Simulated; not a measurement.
The reference is ZrS₂ in the CdI2 type structure (space group P-3m1, No. 164; a = 3.6743 Å, c = 5.8603 Å; layered, stacked along the Cartesian z axis). Axes: x lies along a and z along c of the hexagonal cell.

Level of theory: plane-wave PAW DFT at the r2SCAN+rVV10 level (unnamed code 500 eV), scalar-relativistic without spin-orbit coupling.

It is then changed as follows: uniaxial strain ε_zz = −1.30 %, all other strain components held at zero; the atoms relax in the strained cell.

Q: Predict the stress tensor and what it implies for the stiffness.

A: Stress of the strained cell less that of the base (GPa, compression positive):
```
   0.12    0.00    0.00
   0.00    0.12    0.00
   0.00    0.00    0.53
```

Then −Δσ_ii/ε with ε = -0.0130 gives secant stiffness values (nonlinear terms included at this strain): C33 ≈ 41 GPa.

Whether these cells are dynamically stable was not tested.
